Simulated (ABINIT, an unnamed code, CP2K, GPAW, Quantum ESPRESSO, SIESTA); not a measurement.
## Code comparison for SnTe (Fm-3m, 2 atoms in the cell)

Self-consistent single point.

```
SnTe
1.0
    0.00000     3.12401     3.12401
    3.12401     0.00000     3.12401
    3.12401     3.12401     0.00000
Sn Te
1 1
Direct
  0.00000   0.00000   0.00000
  0.50000   0.50000   0.50000
```

All programs got the same cell, k-point mesh and kind of occupations (in the unnamed code's words: kpoints.mp_grid.grid = 6 6 6; scf.occupations.method = gaussian; scf.occupations.width = 0.01 Ry); potentials, basis and cutoffs are each program's usual ones.

```json
[
 {"code": "unnamed code", "model": "PBE, PAW files", "pressure (GPa)": "3.66", "k-points": "16", "cutoff": "30.9 Ry"},
 {"code": "Quantum ESPRESSO", "model": "PBE, SSSP 1.1.2 efficiency (PBE) pseudopotentials", "pressure (GPa)": "3.54", "k-points": "16", "cutoff": "40 Ry"},
 {"code": "ABINIT", "model": "PBE, norm-conserving pseudopotentials (PseudoDojo nc-sr-05 PBE standard)", "pressure (GPa)": "3.59", "k-points": "16", "cutoff": "41 Ha"},
 {"code": "CP2K", "model": "PBE, GPW, DZVP-MOLOPT-SR-GTH basis, GTH-PBE potentials (GTH_POTENTIALS)", "pressure (GPa)": "4.57", "k-points": "112", "cutoff": "grid 400 Ry"},
 {"code": "GPAW", "model": "PBE, GPAW PAW datasets PBE (gpaw-data 1.0.1)", "pressure (GPa)": "3.37", "k-points": "16", "cutoff": "600 eV"},
 {"code": "SIESTA", "model": "GGA PBE, numerical atomic orbitals DZP, PseudoDojo PBE standard norm-conserving potentials (rewritten from UPF to PSML)", "pressure (GPa)": "4.69", "k-points": "132", "cutoff": "grid 400 Ry"}
]
```

The spread over the programs that give each value: pressure within 1.32 GPa.

The starting cell comes from a database of computed structures (which also holds hypothetical and non-ambient phases and stackings), without a prior relaxation at this level. Its lattice was rescaled by a random factor within 2.5 % of one. On the unnamed code's run: Spin-orbit coupling is off. In the base run, with a pressure of about 4 GPa the cell is away from its equilibrium volume at this level. A gap is left out here, as mesh or smearing make it unsure.

Problem. Why do the programs differ, and what cannot be compared?

Solution. Differences of this kind can come from the potentials, where these differ, and from what each basis and cutoff leave unconverged. The valence holds different numbers of electrons (unnamed code 30, Quantum ESPRESSO 20, ABINIT 30, CP2K 10, GPAW 20, SIESTA 30). The zero of total energies and Fermi levels follows the potentials and each program's conventions, so they are not compared here. CP2K and SIESTA use small atom-centred bases, whose incompleteness enters pressures, forces and empty levels differently from a plane-wave cutoff. The unnamed code's pressure is given at a fixed set of plane waves, as the other plane-wave codes print theirs. The smearing widths are practically the same in all programs, so they don't explain the differences. The programs reduce the same mesh by symmetry to different extents, which changes the work and not the result. In the pressure, CP2K (by 1.01) and SIESTA (by 1.13) lie more than 1 GPa from the median of the plane-wave programs.

Left out of this page: Elk and FLEUR (not drawn, or without a comparable value).

Keys are those of the unnamed code.
